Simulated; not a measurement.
Consider a 54-atom cell of (Mg,Zn)O started in the rock salt structure, site fractions Mg 0.333, Zn 0.667, short-range order -0.06 among the nearest mixed sites (0 is random, a negative value favours unlike neighbours), space group P1 at the end. Its start:

```xyz
54
Lattice="0.0000 6.4556 6.4554 6.4554 0.0000 6.4554 6.4553 6.4555 0.0001" Properties=species:S:1:pos:R:3 pbc="T T T"
Mg     0.0013     0.0012    -0.0002
Zn     2.1490     2.1546    -0.0038
Mg     4.3117     4.3014     0.0003
Zn     2.1518    -0.0084     2.1532
Zn     4.3065     2.1511     2.1561
Zn     6.4617     4.3037     2.1454
Zn     4.2948    -0.0003     4.3161
Zn     6.4530     2.1512     4.3049
Mg     8.6068     4.3107     4.2956
Zn    -0.0066     2.1477     2.1502
Zn     2.1554     4.3098     2.1486
Zn     4.2997     6.4608     2.1396
Mg     2.1513     2.1450     4.3060
Zn     4.3009     4.2996     4.3083
Zn     6.4617     6.4560     4.3035
Mg     4.3053     2.1540     6.4551
Zn     6.4567     4.3008     6.4519
Mg     8.6049     6.4605     6.4566
Zn    -0.0020     4.3040     4.3133
Zn     2.1518     6.4548     4.3039
Zn     4.3023     8.6117     4.2998
Mg     2.1445     4.2964     6.4612
Mg     4.3060     6.4558     6.4557
Zn     6.4757     8.6134     6.4557
Zn     4.2921     4.2993     8.6057
Zn     6.4579     6.4600     8.6082
Mg     8.6067     8.6055     8.6044
O      2.1515     2.1534     2.1810
O      4.3025     4.3008     2.1193
O      6.4561     6.4575     2.1180
O      4.2724     2.1531     4.3348
O      6.4881     4.3034     4.3050
O      8.6043     6.4561     4.3345
O      6.4259     2.1201     6.4561
O      8.6364     4.3322     6.4269
O     10.7597     6.4549     6.4572
O      2.1499     4.2719     4.3349
O      4.3037     6.4560     4.3367
O      6.4875     8.6069     4.3001
O      4.2739     4.3063     6.4558
O      6.4536     6.4549     6.4562
O      8.6344     8.6068     6.4556
O      6.4576     4.3036     8.6060
O      8.6043     6.4864     8.5755
O     10.7274     8.6075     8.5749
O      2.1526     6.4265     6.4568
O      4.3031     8.6063     6.4568
O      6.4547    10.7928     6.4560
O      4.3061     6.4580     8.5728
O      6.4873     8.6054     8.6095
O      8.6059    10.7270     8.6064
O      6.4583     6.4564    10.7921
O      8.6060     8.6388    10.7300
O     10.7277    10.7574    10.7914
```

The mixing enthalpy is taken against the end members in the rock salt type (which need not be the stable form of ZnO), relaxed in the same cell and mesh.

Computed with PBE (plane waves to 420 eV, PAW). No spin–orbit coupling; PBE gaps are too small against experiment. Its k-point mesh 3×3×3, Fermi–Dirac width 0.01 eV.

Problem. Predict the alloy's volume, bond lengths, mixing enthalpy and gap.

Solution. 
* **volume per atom**: 9.98 Å³
* **O–Zn bonds (within 1.22 times the sum of covalent radii)**: 2.160 Å on average, from 2.148 to 2.184 (108)
* **Mg–O bonds (within 1.22 times the sum of covalent radii)**: 2.140 Å on average, from 2.123 to 2.164 (54)
* **mixing enthalpy per site of the mixed sublattice**: -8 meV
* **departure of the mean lattice parameter from Vegard's line**: under 0.15 %, inside the noise of the relaxations
* **PBE gap over the mesh and listed points off it**: 1.55 eV
